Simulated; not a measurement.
Functionals compared on a constructed model of the (111) surface of germanium, (√3x√3)R30° Ga adatom at T4 (bottom of the slab: 3 H on 3 bottom sites), in the program (plane waves, PAW). The structure was relaxed with PBE; the other rows are single points on it. Cutoff 420 eV (500 eV for r2SCAN).

Slab: 28 atoms, 14.1 Å thick at the start with caps and adatoms; k 5x5x1, smearing 0.025 eV, dipole-corrected; 6 atoms held, the rest relaxed; symmetry of the start imposed; no spin (no spin-polarised run to compare, though such a face may carry moments), no spin-orbit, no U. The slab shows no gap on its mesh. In PBE it is, or lies within 0.01 eV a 1x1 cell of, the lowest of the 2 structures of its composition computed so far; subsurface sites and larger cells were not tried. These notes are the PBE run's.

```csv
functional,work function of the top face (eV),rough cost of the single point
PBE,4.21,–
r2SCAN,[?],around 4 core-minutes (rough)
```

Problem. What belongs in the gaps?

Solution. 
- r2SCAN, work function of the top face (eV): 4.39

The program is a first-principles code.
